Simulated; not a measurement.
A structure of (Zn,Sn)N alloy cell SnZnN2 (wurtzite start) off equilibrium:

```xyz
16
Lattice="6.8088 0.0000 0.0000 0.0000 5.8966 0.0000 0.0000 0.0000 5.5070" Properties=species:S:1:pos:R:3 pbc="T T T"
Sn    -0.0004     1.9676    -0.0083
Zn     3.4056     1.9629    -0.0044
Zn     1.7010     4.9112    -0.0044
Sn     5.1070     4.9160    -0.0083
Sn     1.7026     0.9807     2.7452
Zn     5.1054     0.9854     2.7491
Sn     3.4040     3.9290     2.7452
Zn     0.0012     3.9337     2.7491
N     -0.0127     1.9759     2.0915
N      3.4182     1.9550     2.0624
N      1.6884     4.9033     2.0624
N      5.1193     4.9242     2.0915
N      1.7149     0.9724     4.8450
N      5.0928     0.9933     4.8159
N      3.3917     3.9208     4.8450
N      0.0138     3.9417     4.8159
```

Method: PBE (plane waves to 420 eV, PAW). Scalar-relativistic, without spin–orbit coupling. Its k-point mesh 3×4×4, Fermi–Dirac width 0.01 eV.

Question: What forces act on the atoms (eV/Å, in the order given), and what is the pressure?

Answer: 
```tsv
atom	Fx	Fy	Fz
Sn1	-0.006	0.175	0.049
Zn2	-0.004	-0.072	0.009
Zn3	0.004	-0.072	0.009
Sn4	0.006	0.175	0.049
Sn5	0.006	-0.175	0.049
Zn6	0.004	0.072	0.009
Sn7	-0.006	-0.175	0.049
Zn8	-0.004	0.072	0.009
N9	0.035	-0.109	-0.063
N10	-0.026	0.102	0.005
N11	0.026	0.102	0.005
N12	-0.035	-0.109	-0.063
N13	-0.035	0.109	-0.063
N14	0.026	-0.102	0.005
N15	0.035	0.109	-0.063
N16	-0.026	-0.102	0.005
```

Pressure: 0.75 GPa.
